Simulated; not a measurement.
# A slab of composition InSe (4 atoms a cell, 5.5 Å from the lowest to the highest atom), a constructed model, named by its composition alone, at the in-plane lattice given

Calculation: PBE (plane waves to 420 eV, PAW).

Set-up: 4 atoms; mesh 6x6x1; 0.025 eV smearing; dipole correction on; all atoms relaxed; symmetry of the start imposed; no spin, no spin-orbit, no U.

End structure:

```xyz
4
Lattice="4.0000 0.0000 0.0000 -2.0000 3.4641 0.0000 0.0000 0.0000 22.5000" Properties=species:S:1:pos:R:3 pbc="T T T"
Se     0.0000     2.3094     7.9614
In     2.0000     1.1547     9.2800
In     2.0000     1.1547    12.1001
Se     0.0000     2.3094    13.4185
```

```json
{
  "gap_of_the_slab_on_its_k_mesh": "1.75 eV",
  "highest_filled_level_below_the_top_vacuum_level": "6.04 eV",
  "energy_released_by_relaxation": "0.011 eV",
  "cost": "around 70 core-seconds (rough)"
}
```
